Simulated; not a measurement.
We consider WTe2 (P6₃/mmc, No. 194, 6 atoms in the cell; start mp-1019322; a measured phase of this formula has another space group), described by r²SCAN+rVV10 (plane waves, PAW).

Numerical settings: plane-wave cutoff 560 eV, 12×12×4 k mesh (along the axes of the cell as run), Fermi–Dirac smearing 0.01 eV, no spin polarisation, scalar-relativistic PAW data made under PBE.

Cell (relaxed at this level):

Space group P6₃/mmc (No. 194); a = 3.5390 Å, b = 3.5390 Å, c = 14.2161 Å, α = 90.00°, β = 90.00°, γ = 120.00°

```json
[
 {"atom": "Te", "site": "4f", "symmetry": "3m.", "x": "0.6667", "y": "0.3333", "z": "0.1234"},
 {"atom": "W", "site": "2c", "symmetry": "-6m2", "x": "0.3333", "y": "0.6667", "z": "0.2500"}
]
```

Estimate the band gap and Γ–Γ gap that the calculation returns.


band gap: 1.04 eV (on the SCF k mesh)
Γ–Γ gap: 3.10 eV

Note: the relaxation could not lower the start's symmetry, so the cell can be a saddle point above a distorted one.

Spin–orbit coupling is not included; with these elements it can move the gap by several tenths of an eV or more.

Static lattice: no zero-point or thermal effects.

A start named mp-… is a Materials Project structure, which need not be a measured phase.
